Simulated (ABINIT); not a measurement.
Refining one setting for BAsO₄ (I-4, 6 atoms in the cell)

```xyz
6
Lattice="-2.2290 2.2290 3.3980 2.2290 -2.2290 3.3980 2.2290 2.2290 -3.3980" Properties=species:S:1:pos:R:3 pbc="T T T"
As     0.0000     0.0000     0.0000
B      0.0000     2.2290     1.6990
O      0.7133     1.1591     0.9514
O     -1.0699     1.5157     2.4466
O      1.5157     1.0699     4.3494
O      3.2989     0.7133    -0.9514
```

Method of the run: PBEsol, norm-conserving pseudopotentials (PseudoDojo nc-sr-04 PBEsol standard) (plane waves; ABINIT).

The starting cell comes from a database of published, mostly measured structures (it also holds non-ambient and calculated ones), without a prior relaxation at this level. In the base run the pressure is about 5 GPa, but with the atoms unrelaxed it doesn't by itself show how far the cell is from its equilibrium volume. In the base run, forces exceed 1 eV/Å.

Held fixed: pseudos = [As.upf, B.upf, O.upf]; ecut = 84 Ry; occopt = 3; tsmear = 0.00183747 Ha; ngkpt = 6 6 6; nshiftk = 1; shiftk = 0 0 0; potentials = PseudoDojo nc-sr-04 PBEsol standard; kptopt = 1; nstep = 50; tolvrs = 1e-12.

The cell has 42 valence electrons, which fill 21 bands, and a gap of about 5.1 eV. Every row thus holds all the filled bands, and the further ones stay empty, so they don't change the ground state. In a metal, too few bands would change it.

ΔF is the free energy per atom less that of the last row (37).

| nband | ΔF (meV/atom) | pressure (GPa) | largest force (eV/Å) | bands | iterations |
|---|---|---|---|---|---|
| 21 | 0.00 | 5.20 | 1.676 | 21 | 17 |
| 22 | 0.00 | 5.20 | 1.676 | 22 | 15 |
| 23 | 0.00 | 5.20 | 1.676 | 23 | 15 |
| 25 | 0.00 | 5.20 | 1.676 | 25 | 15 |
| 28 | 0.00 | 5.20 | 1.676 | 28 | 15 |
| 29 | 0.00 | 5.20 | 1.676 | 29 | 15 |
| 37 | 0.00 | 5.20 | 1.676 | 37 | 14 |

Largest force within 0.01 eV/Å of the last row: from nband = 21 on, the coarsest one. The value it settles on is 1.676 eV/Å at this level of theory and with the other settings as held.

Pressure within 1 GPa of the last row: from nband = 21 on, the coarsest one. The value it settles on is 5.2 GPa at this level of theory and with the other settings as held.
